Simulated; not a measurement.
A structure of hcp Ru (0 0 1) on corundum (0 0 1) (film strained to the substrate, faces as cut) off equilibrium:

```
CELL_PARAMETERS angstrom
      4.80875     0.00000     0.00198
     -2.40438     4.16450    -0.00606
     -1.99196    -0.72873    28.15445
ATOMIC_POSITIONS crystal
  Al 0.05739 0.01948 0.11834
  Al 0.69522 0.34251 0.06130
  Al 0.38574 0.68444 0.10852
  Al 0.75743 0.36455 0.18375
  O  0.71352 0.00094 0.07737
  O  0.34834 0.33514 0.07731
  O  0.71919 0.69425 0.15365
  O  0.40687 0.00098 0.15367
  O  0.10031 0.38204 0.15366
  O  0.04778 0.70024 0.07737
  Al 0.80581 0.38317 0.27903
  Al 0.43323 0.70125 0.20151
  Al 0.12997 0.04570 0.26102
  Al 0.50251 0.72890 0.33843
  O  0.47619 0.37415 0.23107
  O  0.08752 0.67870 0.23112
  O  0.45858 0.05472 0.30819
  O  0.15504 0.36179 0.30832
  O  0.84783 0.75093 0.30822
  O  0.78097 0.06750 0.23108
  Al 0.54935 0.74924 0.43153
  Al 0.17805 0.06653 0.35655
  Al 0.87704 0.41342 0.42132
  Al 0.24170 0.09413 0.48327
  O  0.21547 0.73612 0.38562
  O  0.83247 0.04891 0.38558
  O  0.21909 0.42839 0.46132
  O  0.88929 0.73529 0.46242
  O  0.58322 0.09876 0.46221
  O  0.52973 0.43216 0.38560
  Ru 0.95673 0.57167 0.57929
  Ru 0.28680 0.22763 0.57395
  Ru 0.62194 0.90367 0.57873
  Ru 0.65549 0.59465 0.65081
  Ru 0.99515 0.26377 0.65079
  Ru 0.32610 0.93472 0.65070
  Ru 0.02995 0.61694 0.72613
  Ru 0.36449 0.28439 0.72797
  Ru 0.69806 0.95108 0.72659
  Ru 0.73730 0.63469 0.80135
  Ru 0.06768 0.30036 0.80152
  Ru 0.40227 0.96516 0.80125
  Ru 0.10868 0.64791 0.87801
  Ru 0.44110 0.31308 0.87689
  Ru 0.77404 0.97979 0.87801
  Ru 0.80781 0.65433 0.95015
  Ru 0.14731 0.32614 0.94979
  Ru 0.47959 0.99743 0.95040
```

These are PBE (plane waves to 420 eV, PAW) values and carry that method's errors. Spin–orbit coupling is left out; the runs are not spin-polarised. Its k-point mesh 6×6×1, Fermi–Dirac width 0.05 eV.

**Question.** What forces act on the atoms (eV/Å, in the order given), and what is the pressure?

**Answer.** 
| atom | Fx | Fy | Fz |
|---|---|---|---|
| Al1 | 0.012 | 0.004 | 0.234 |
| Al2 | -0.001 | 0.004 | 0.736 |
| Al3 | 0.012 | -0.007 | 0.228 |
| Al4 | -0.004 | 0.002 | 0.245 |
| O5 | -0.308 | 0.298 | -0.654 |
| O6 | 0.365 | 0.081 | -0.666 |
| O7 | -0.001 | 0.085 | -0.172 |
| O8 | -0.076 | -0.036 | -0.172 |
| O9 | 0.055 | -0.038 | -0.172 |
| O10 | -0.161 | -0.390 | -0.655 |
| Al11 | -0.003 | 0.012 | -0.068 |
| Al12 | -0.001 | 0.012 | 0.157 |
| Al13 | -0.014 | 0.018 | -0.044 |
| Al14 | -0.007 | -0.004 | -0.280 |
| O15 | -0.043 | 0.012 | -0.012 |
| O16 | 0.015 | 0.038 | -0.013 |
| O17 | 0.053 | -0.013 | 0.118 |
| O18 | -0.012 | 0.064 | 0.099 |
| O19 | -0.055 | -0.038 | 0.110 |
| O20 | 0.001 | -0.025 | -0.011 |
| Al21 | 0.048 | 0.089 | -0.300 |
| Al22 | -0.010 | 0.002 | -0.362 |
| Al23 | -0.075 | 0.004 | -0.201 |
| Al24 | 0.206 | -0.380 | -1.358 |
| O25 | -0.011 | -0.095 | 0.244 |
| O26 | -0.024 | 0.069 | 0.257 |
| O27 | 0.361 | -0.320 | 0.776 |
| O28 | 0.148 | 0.390 | 0.632 |
| O29 | -0.417 | -0.213 | 0.656 |
| O30 | 0.052 | -0.007 | 0.248 |
| Ru31 | -0.202 | 0.222 | -0.789 |
| Ru32 | -0.277 | 0.450 | 1.879 |
| Ru33 | -0.084 | 0.317 | -0.515 |
| Ru34 | 0.046 | -0.239 | -0.155 |
| Ru35 | 0.169 | -0.185 | -0.118 |
| Ru36 | 0.014 | 0.031 | -0.418 |
| Ru37 | 0.076 | -0.063 | -0.180 |
| Ru38 | -0.003 | 0.027 | -0.941 |
| Ru39 | 0.022 | -0.085 | -0.364 |
| Ru40 | 0.015 | 0.003 | 0.514 |
| Ru41 | -0.003 | -0.025 | 0.450 |
| Ru42 | 0.006 | -0.060 | 0.496 |
| Ru43 | -0.059 | -0.073 | -0.052 |
| Ru44 | 0.091 | -0.011 | 0.434 |
| Ru45 | -0.038 | 0.062 | -0.042 |
| Ru46 | 0.089 | 0.002 | 0.045 |
| Ru47 | -0.076 | -0.007 | 0.228 |
| Ru48 | 0.110 | 0.014 | -0.073 |

Pressure: -3.92 GPa.
